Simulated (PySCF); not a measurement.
PySCF 2.14.0, CAM-B3LYP/def2-svp: C[Si@H]1C=N[Si@H](C)[SiH2]1, 18 atoms. The geometry is a generated start, not checked to be a minimum at this level.

```yaml
task: energy and gradient
method: cam-b3lyp
basis: def2-svp
two_electron_scheme: exact four-centre integrals
mf.init_guess: minao (default)
mf.DIIS: CDIIS (default)
mf.diis_space: 8 (default)
mf.grids.level: 3 (default)
basis_functions: 165
grid_points: 221688
```

```xyz
18

C      2.8961     0.2355    -0.3620
Si     1.4344    -0.7992     0.0932
C      0.5886    -0.2139     1.6621
N     -0.5378     0.4229     1.6942
Si    -1.3161     0.7590     0.1670
C     -3.0728     0.2449     0.3310
Si    -0.2512    -0.4875    -1.4811
H      3.6878     0.1440     0.3882
H      3.3172    -0.0712    -1.3246
H      2.6325     1.2953    -0.4353
H      1.8197    -2.2373     0.1621
H      1.1071    -0.4418     2.6078
H     -1.1746     2.2080    -0.1173
H     -3.5761     0.8037     1.1265
H     -3.1630    -0.8193     0.5718
H     -3.6304     0.4220    -0.5942
H      0.1942     0.2933    -2.6715
H     -0.9559    -1.7584    -1.8176
```
Charge 0, spin multiplicity 1.

The reference run uses exact four-centre integrals. One run each, on a shared machine, so no times are given.

Settings tried, all else as in the reference:
- mol.max_memory = 200 MB, mf.direct_scf_tol = 1e-08, mf.conv_tol = 1e-06 Hartree
- mol.max_memory = 200 MB, mf.direct_scf_tol = 1e-10
- mol.max_memory = 200 MB, mf.direct_scf_tol = 1e-07, mf.conv_tol = 1e-06 Hartree

Question: Which of these stay within 1.0 meV/atom in energy, 10 meV/Å in forces (largest component) of the reference run?

Answer: Within it: mol.max_memory = 200 MB, mf.direct_scf_tol = 1e-10; mol.max_memory = 200 MB, mf.direct_scf_tol = 1e-07, mf.conv_tol = 1e-06 Hartree; mol.max_memory = 200 MB, mf.direct_scf_tol = 1e-08, mf.conv_tol = 1e-06 Hartree. No setting lies outside.

```json
[
 {"setting": "mol.max_memory = 200 MB, mf.direct_scf_tol = 1e-10", "energy against the reference": "under 0.001 meV/atom", "difference in forces (largest component)": "0.071 meV/Å"},
 {"setting": "mol.max_memory = 200 MB, mf.direct_scf_tol = 1e-07, mf.conv_tol = 1e-06 Hartree", "energy against the reference": "−0.11 meV/atom", "difference in forces (largest component)": "0.33 meV/Å"},
 {"setting": "mol.max_memory = 200 MB, mf.direct_scf_tol = 1e-08, mf.conv_tol = 1e-06 Hartree", "energy against the reference": "+0.0011 meV/atom", "difference in forces (largest component)": "3.1 meV/Å"}
]
```

Total energies are compared; such shifts often cancel in part in energy differences. The small max_memory forces a direct SCF, where direct_scf_tol acts; the reference holds its integrals in memory. Also tried and not ranked: mol.max_memory = 200 MB, mf.direct_scf_tol = 1e-08 (ended without SCF convergence in 50 cycles); mol.max_memory = 200 MB, mf.direct_scf_tol = 1e-09 (ended without SCF convergence in 50 cycles); mol.max_memory = 200 MB, mf.direct_scf_tol = 1e-11 (same energy as a listed run); mol.max_memory = 200 MB, mf.direct_scf_tol = 1e-12 (same energy as a listed run); mol.max_memory = 200 MB (same energy as a listed run); mol.max_memory = 200 MB, mf.direct_scf_tol = 1e-06, mf.conv_tol = 1e-06 Hartree (ended without SCF convergence in 50 cycles). The tolerance is a choice made for this comparison.
